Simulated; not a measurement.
L1₂ (Cu3Au-type) Pt₃Co was calculated with HSE06-D3(BJ) (plane waves, PAW).

Run with plane-wave cutoff 460 eV, 8×8×8 k mesh, Fermi–Dirac smearing 0.05 eV, spin-polarised with parallel moments, scalar-relativistic PAW data made under PBE.

Properties against volume:

```tsv
V (Å³/atom)	P (GPa)	moment (μB per cell of 4 atoms)
13.316	15.73	2.91
13.667	7.25	2.97
14.119	-1.89	3.05
14.368	-6.17	3.09
14.718	-11.44	3.14
```
